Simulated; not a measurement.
Surface: MgO(100), 3x3 primitive surface cells, 3 layers, lowest layer fixed; cell 8.9 x 8.9 Å; about 4 Å thick over the host's atoms, 18 atoms held. Computed with PBE-D3(BJ) (plane waves to 420 eV, PAW). Sampling: 1x1x1 k points. The slab states were run without spin polarisation. Results hold for this slab, coverage and mesh. All energies are electronic energies at 0 K, without vibrations. Each state was relaxed from one prepared geometry.

One BCl3 a cell is brought to MgO(100). Relaxed result near the molecule:

| atom | x (Å) | y (Å) | z (Å) |
|---|---|---|---|
| O(7) | 1.498 | 4.469 | 5.221 |
| Mg(24) | 2.903 | 2.901 | 5.348 |
| O(25) | 4.495 | 4.433 | 5.768 |
| Mg(30) | 2.912 | 6.010 | 5.283 |
| O(31) | 4.450 | 7.426 | 5.223 |
| Mg(42) | 6.045 | 2.878 | 5.319 |
| Mg(48) | 6.029 | 6.023 | 5.355 |
| B(a0) | 4.595 | 4.355 | 7.196 |
| Cl(a1) | 2.935 | 3.900 | 7.960 |
| Cl(a2) | 5.834 | 3.016 | 7.800 |
| Cl(a3) | 5.238 | 5.981 | 7.919 |

Task: What is the energy change on arrival against the free BCl3 and the slab before, and how much of it is dispersion?

Result: -2.22 eV (negative: bound); the D3 term gives -0.72 eV of it. Bonds to the surface: Mg(24)-Cl(a1) 2.80 Å, O(25)-B(a0) 1.43 Å, Mg(42)-Cl(a2) 2.49 Å, Mg(48)-Cl(a3) 2.68 Å. A bond of the molecule or of the site has already stretched, broken or formed on arrival.
